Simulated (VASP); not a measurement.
## PbSe: stress against strain

PbSe (rock salt, Fm-3m, 29.429 Å³/atom and stress up to 0.09 GPa in the relaxed cell, cube axes along x, y and z) under a strain ε along a cube axis (axis z), the other axes held. r2SCAN in VASP (plane waves, PAW), 480 eV, 10×10×10 Γ-centred mesh, Gaussian smearing 0.05 eV; ions are relaxed, or left where forces stay under 0.02 eV/Å, within the symmetry of each cell. Stress is positive for a compressed cell.

Here s stands for strain and y for stress zz.

```csv
strain (%),stress zz (GPa)
-1.50,2.23
-1.00,1.47
-0.50,0.76
0.00,0.09
0.50,-0.53
1.00,-1.12
1.50,-1.66
3.00,?
```

### Question
Fit y against s with a straight line, and predict the withheld value at s = 3.00.

### Answer
Means: s 0, y 0.177. About the means, the sum of products is -9.0700 and the sum of squares of s is 7.0000; the slope is their ratio. Least squares gives y = 0.177 - 1.2957·s. Residuals (row less fit): 0.109, -0.003, -0.065, -0.087, -0.059, -0.001, 0.107; standard error 0.088 (degrees of freedom: 5). The slope gives the elastic constant C11 = 130 ± 3 GPa (± standard error of the fit, which holds the terms cut off). At the withheld row, y = 0.177 - 1.2957 × 3.0 = -3.710 GPa. The calculation gives -3.09 GPa, 0.620 GPa above the prediction (11.7 % of the range of y in the table). The row lies outside the fitted rows, so this is an extrapolation. From the scatter of the fitted rows alone, a prediction at this place has a standard error of 0.137 GPa, so the miss is 4.5 times that.

A polynomial of degree 2 through the 12 other runs of the series gives -3.04 there, so most of the miss is curvature that the fit leaves out. Spin-orbit coupling is left out, which can shift these values for the heavy elements here. Rows are the converged runs of the series near zero and its far end, less any whose ions stayed unrelaxed beside relaxed ones; series whose fitted rows scatter by over a few per cent of the range, as at a crossing or softening among them, aren't shown in this form. Most that stay on the fit to the last digits aren't either.
